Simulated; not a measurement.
The parent structure is MgF₂ in the rutile structure (space group P4_2/mnm, No. 136).

```
MgF2
1.0
    4.63885     0.00000     0.00000
    0.00000     4.63885     0.00000
    0.00000     0.00000     3.06236
Mg F
2 4
Direct
  0.50000   0.50000   0.50000
  0.00000   0.00000   0.00000
  0.80339   0.19661   0.50000
  0.19661   0.80339   0.50000
  0.30339   0.30339   0.00000
  0.69661   0.69661   0.00000
```

Cartesian axes are those of the cell as printed.

Computed with PBEsol/PAW, no SOC.

Perturbation: tensor shear ε_yz = +0.80 % (engineering shear γ = 0.0160); the atoms relax in the strained cell.

Question: Predict the stress tensor and what it implies for the stiffness.

Answer: Stress of the strained cell less that of the base (GPa, compression positive):
```
   0.01    0.00    0.00
   0.00    0.01   -0.83
   0.00   -0.83    0.00
```

Then −Δσ/γ with γ = 2ε = 0.0160 gives relaxed-ion elastic constants: C44 ≈ 52 GPa.

Whether these cells are dynamically stable was not tested. The base started in Pnnm and relaxed to P4_2/mnm at this level.
